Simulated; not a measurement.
Consider YN in the rock salt structure (space group Fm-3m, No. 225).

```
CELL_PARAMETERS angstrom
      0.00000     2.44784     2.44784
      2.44784     0.00000     2.44784
      2.44784     2.44784     0.00000
ATOMIC_POSITIONS crystal
  Y  0.00000 0.00000 0.00000
  N  0.50000 0.50000 0.50000
```

Cartesian axes are those of the cell as printed.

Level of theory: r2SCAN, no spin-orbit coupling.

Base values:

```
Quantity                                     Value
-----------------------------  -------------------
Shortest interatomic distance              2.448 Å
Valence-band top at Γ          0.00, 0.00, 0.00 eV
```

Modification: uniaxial strain ε_zz = −3.00 %, all other strain components held at zero; the atoms relax in the strained cell.

Q: Estimate the effect on the shortest interatomic distance, valence-band top at Γ, stress, energy relative to the base and hole mass.

A: The shortest interatomic distance falls by 0.0734 Å to 2.374 Å; the valence-band top at Γ (three highest levels, from the VBM) goes from 0.00, 0.00, 0.00 eV to 0.00, -0.15, -0.15 eV; the stress (xx, yy, zz, yz, xz, xy; compression positive) comes out as (2.76, 2.76, 12.13, 0.00, 0.00, 0.00) GPa; the energy increases by 16 meV/atom; the hole mass is 0.17 mₑ along z, 1.1 mₑ across (at Γ).

The levels and masses belong to the bands next to the band gap. Effective masses come from finite differences of ±0.01 Å⁻¹. Stability against distortions was not tested.
